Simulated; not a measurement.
# B under a change: P = −1 GPa

The parent structure is B in a hypothetical prototype cell (space group Cmce, No. 64; a = 2.9379 Å, b = 5.3244 Å, c = 3.2639 Å), relaxed at zero pressure. It is not ordinary boron, which is built of B₁₂ icosahedra.

The change: a negative pressure of −1 GPa.

Level of theory: DFT with PBE, PAW potentials and a 420 eV plane-wave cutoff, without spin-orbit coupling. k-mesh 13×13×10 (Γ-centred); smearing 0.05 eV (Fermi–Dirac).

| quantity | base | changed | shift |
|---|---|---|---|
| volume per atom | 6.38 Å³ | 6.41 Å³ | +0.02 Å³ |
| density | 2.81 g/cm³ | 2.80 g/cm³ | -0.01 g/cm³ |
| shortest interatomic distance | 1.762 Å | 1.764 Å | +0.002 Å |
| enthalpy H = E + PV relative to the base's energy | – | -0.04 eV/atom | – |
| band gap | zero | zero | – |

Relaxations keep the symmetry of their start, so a distortion to a lower symmetry or another phase is not found.
